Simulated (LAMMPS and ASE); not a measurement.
Interatomic potentials scored against PBE on 5 thermal frames of Sn44Ag2Cu2 melt, 48 atoms, from DFT MD at 440 K and 0 GPa (started from the melt; by its diffusion the run was neither plainly solid nor liquid).

Reference: DFT, PBE, plane waves, the unnamed code's default PAW set, run with the unnamed code at one k-point, whose own sampling error enters the misses (most for metals); rms force 0.38 eV/Å, static pressure -1.0 GPa, which carries the basis error of a finite cutoff. Potentials ran in LAMMPS and ASE. The MPtrj networks were trained on PBE and PBE+U, and their training set holds relaxations of crystals, not melts. Potentials trained on another functional, or fitted to measurement, also carry the gap between that and the reference. Relative energies from five frames at one k-point are too few and too rough to rank the potentials; the forces tell more.

- CHGNet 0.3.0: CHGNet 0.3.0, trained on MPtrj (PBE and PBE+U)
- SevenNet-l3i5: SevenNet-l3i5, trained on MPtrj
- SevenNet-0: SevenNet-0, trained on MPtrj
- CHGNet r2SCAN: CHGNet transfer-learned on r2SCAN data

```csv
potential,force RMSE (eV/Å),RMSE over rms force,force correlation,relative energy RMSE (meV/atom),static pressure miss (GPa)
SevenNet-l3i5,0.14,0.36,0.93,8.4,-0.2
SevenNet-0,0.15,0.39,0.93,8.4,-0.1
CHGNet 0.3.0,0.27,0.70,0.80,5.3,+0.2
CHGNet r2SCAN,0.44,1.15,-0.29,3.8,-0.8
```
